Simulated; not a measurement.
zinc blende GaAs, (001) cell, strained to Ge (held in plane at the lattice of Ge): strain +0.37 and +0.37 % in plane, -0.35 % along the normal after relaxing.

```xyz
4
Lattice="4.0777 0.0000 0.0000 0.0000 4.0777 0.0000 0.0000 0.0000 5.7253" Properties=species:S:1:pos:R:3 pbc="T T T"
Ga     0.0000     0.0000     0.0000
As     2.0388     0.0000     1.4313
Ga     2.0388     2.0388     2.8627
As     0.0000     2.0388     4.2940
```

Values marked by level come from PBE (plane waves to 420 eV, PAW); r2SCAN (plane waves to 500 eV, PAW); PBE with spin-orbit coupling (plane waves to 420 eV, PAW); HSE06 (plane waves to 420 eV, PAW); HSE06 with spin-orbit coupling (plane waves to 420 eV, PAW). Geometries and values that name no level are of the first. Values not marked SOC have no spin–orbit coupling; PBE gaps are too small against experiment. Its k-point mesh 8×8×6, Fermi–Dirac width 0.01 eV. HSE06 ran on meshes of its own (5×5×4, 4×4×3); its edges and gaps are taken over the mesh and over extra points off it, mostly where PBE has its edges.

All levels ran on one geometry.

| level | mesh | gap (eV) | valence edge over the mean potential (eV) | conduction edge (eV) |
|---|---|---|---|---|
| PBE | 8×8×6 | 0.11 | 1.58 | 1.69 |
| r2SCAN | 8×8×6 | 0.57 | 1.34 | 1.91 |
| HSE06 | 5×5×4 | 0.94 | 1.20 | 2.14 |
| PBE+SOC | 8×8×6 | under 0.05 | – | – |
| HSE06+SOC | 4×4×3 | 0.85 | 1.30 | 2.15 |
